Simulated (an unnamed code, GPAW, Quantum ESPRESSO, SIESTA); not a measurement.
Code comparison for KAlO₃ (P1, 5 atoms in the cell)

Self-consistent single point, at a second geometry (atoms moved at random). First geometry:

```
CELL_PARAMETERS angstrom
      3.88673     0.00000     0.00000
      0.00000     3.88673     0.00000
      0.00000     0.00000     3.88673
ATOMIC_POSITIONS crystal
  K  0.00000 0.00000 0.00000
  Al 0.50000 0.50000 0.50000
  O  0.50000 0.50000 0.00000
  O  0.00000 0.50000 0.50000
  O  0.50000 0.00000 0.50000
```

Second geometry:
```
CELL_PARAMETERS angstrom
      3.88673     0.00000     0.00000
      0.00000     3.88673     0.00000
      0.00000     0.00000     3.88673
ATOMIC_POSITIONS crystal
  K  0.99292 0.01021 0.00378
  Al 0.50860 0.49505 0.48907
  O  0.50236 0.49862 0.99304
  O  0.01027 0.49361 0.51331
  O  0.48586 0.00250 0.50080
```

Shared settings, as the unnamed code writes them: kpoints.mp_grid.grid = 9 9 9; scf.occupations.method = fermi_dirac; scf.occupations.width = 0.1 eV. Potentials and cutoffs stand in the table.

| code | model | ΔF from the first geometry (meV/atom) | pressure (GPa) | largest force (eV/Å) | cutoff |
|---|---|---|---|---|---|
| GPAW | PBEsol, GPAW PAW datasets PBEsol (made by gpaw-setup) | 11.7 | – | 0.581 | 950 eV |
| unnamed code | PBEsol, PAW files made with PBE | 11.7 | -7.43 | 0.582 | default |
| Quantum ESPRESSO | PBEsol, GBRV 1.5 ultrasoft (PBESOL) pseudopotentials | 11.8 | -7.41 | 0.583 | 40 Ry |
| SIESTA | GGA PBEsol, numerical atomic orbitals TZP, PseudoDojo PBEsol standard norm-conserving potentials (rewritten from UPF to PSML) | 12.8 | -6.09 | 0.633 | grid 350 Ry |

Size of the force on each atom (eV/Å): Sizes of forces hide their directions.

| code | K1 | Al2 | O3 | O4 | O5 |
|---|---|---|---|---|---|
| GPAW | 0.291 | 0.555 | 0.228 | 0.581 | 0.527 |
| unnamed code | 0.290 | 0.553 | 0.236 | 0.582 | 0.522 |
| Quantum ESPRESSO | 0.291 | 0.554 | 0.236 | 0.583 | 0.525 |
| SIESTA | 0.345 | 0.607 | 0.236 | 0.633 | 0.570 |

A dash marks a value that a program does not give, or that is left out as unsure.

No clean gap comes from GPAW, the unnamed code, Quantum ESPRESSO and SIESTA: levels at the Fermi energy touch, overlap or are partly filled at this smearing. With K⁺ and Al³⁺ there are too few electrons to fill the O 2p shell, which leaves holes on oxygen. Such holes can carry magnetic moments, but all runs here are without spin polarisation, so a magnetic state of lower energy isn't ruled out.

The spread over the programs that give each value: ΔF from the first geometry within 1.1 meV/atom; pressure within 1.34 GPa; largest force within 0.052 eV/Å.

SIESTA uses small atom-centred bases, whose incompleteness enters pressures, forces and empty levels differently from a plane-wave cutoff. The unnamed code's pressure is given at a fixed set of plane waves, as the other plane-wave codes print theirs; with its correction for the finite basis it is -7.04 GPa (the shift of 0.39 GPa shows how far the cutoff is from converged). The pressure of GPAW is left out: its cutoff lies under the one at which its stress was checked. In the pressure, SIESTA (by 1.33) lies more than 1 GPa from the median of the plane-wave programs.

The starting cell comes from a database of computed structures (which also holds hypothetical and non-ambient phases and stackings), without a prior relaxation at this level. Its lattice was rescaled by a random factor within 2.5 % of one. For this run, on top of that: atoms moved at random.

Left out of this page: CP2K (unsound by tests on forces, stress, charge or solver warnings).

Keys are those of the unnamed code.
